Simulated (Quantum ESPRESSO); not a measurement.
Quantum ESPRESSO is run on RuAl (P1, 2 atoms in the cell), and the run fails. The aim is a self-consistent single point with DFT, PBE, plane waves, GBRV 1.5 ultrasoft (PBE) pseudopotentials.

Cell that was meant: a = 2.9900 Å, b = 2.9900 Å, c = 2.9900 Å, α = 90.00°, β = 90.00°, γ = 90.00°.

Part of the input:

```fortran
&CONTROL
   calculation = 'sfc',
   prefix = 'run',
   outdir = './work',
   pseudo_dir = './',
```

Output (repeated stretches shortened):

```
     This program is part of the open-source Quantum ESPRESSO suite
     for quantum simulation of materials; please cite

 %%%%%%%%%%%%%%%%%%%%%%%%%%%%%%%%%%%%%%%%%%%%%%%%%%%%%%%%%%%%%%%%%%%%%%%%%%%%%%
     Error in routine  control_checkin (1):
      calculation "sfc" not allowed
 %%%%%%%%%%%%%%%%%%%%%%%%%%%%%%%%%%%%%%%%%%%%%%%%%%%%%%%%%%%%%%%%%%%%%%%%%%%%%%

     stopping ...
```

Question: From the messages shown, name the fault and mend the input.

Answer: The fault is a value that the program does not know. The key takes a closed list of words, and names differ between codes. To fix it, use one of the words that the key accepts. The program stopped before any SCF iteration.

An input that runs soundly differs in these lines (not the only fix; some lines may just follow from the change or write a value another way):
```diff
-   calculation = 'sfc',
+   calculation = 'scf',
```

With that input, the run converged in 12 iterations: free energy E − TS -2735.5370 eV; Fermi level (on the code's own zero) 16.16 eV; pressure 2.86 GPa; largest force (vector length) 0.188 eV/Å (DFT, PBE, plane waves, GBRV 1.5 ultrasoft (PBE) pseudopotentials).

On the sound input: the starting cell has typed, rounded lattice constants, without a prior relaxation at this level. Its atoms were displaced at random from the sites of space group no. 221. Spin polarisation is off.
